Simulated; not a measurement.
## rocksalt SrO (Fm-3m), uniaxial stress along [001]: does the functional matter?

```
CELL_PARAMETERS angstrom
      0.00000     2.56121     2.56121
      2.56121     0.00000     2.56121
      2.56121     2.56121     0.00000
ATOMIC_POSITIONS crystal
  Sr 0.00000 0.00000 0.00000
  O  0.50000 0.50000 0.50000
```

Geometry: cell and atoms relaxed with PBEsol, then loaded (compression positive). The program gave the bands at 2 levels on these cells.

```json
[
 {"Level": "PBE", "gap at -5.40 GPa (eV)": "3.223", "gap unloaded (eV)": "3.308", "gap at 9.00 GPa (eV)": "3.005"},
 {"Level": "r2SCAN", "gap at -5.40 GPa (eV)": "3.700", "gap unloaded (eV)": "3.791", "gap at 9.00 GPa (eV)": "3.478"}
]
```

### Question
Which carries over between levels, the gap or its change?

### Answer
Shifts from the unloaded gap: PBE -0.085 and -0.303 eV; r2SCAN -0.091 and -0.313 eV. The unloaded gaps spread over 0.483 eV and the shifts over 0.010 eV, so the levels agree better on the shift. Adding the shifts of PBE to the unloaded gap of r2SCAN gives 3.706 and 3.488 eV, against 3.700 and 3.478 eV computed.

 Gaps are resolved to about 0.01 eV; the mean electron masses of the levels agree within half at each load. Every relaxation keeps the rocksalt phase, so a transition, a distortion that breaks the symmetry or fracture can't show.
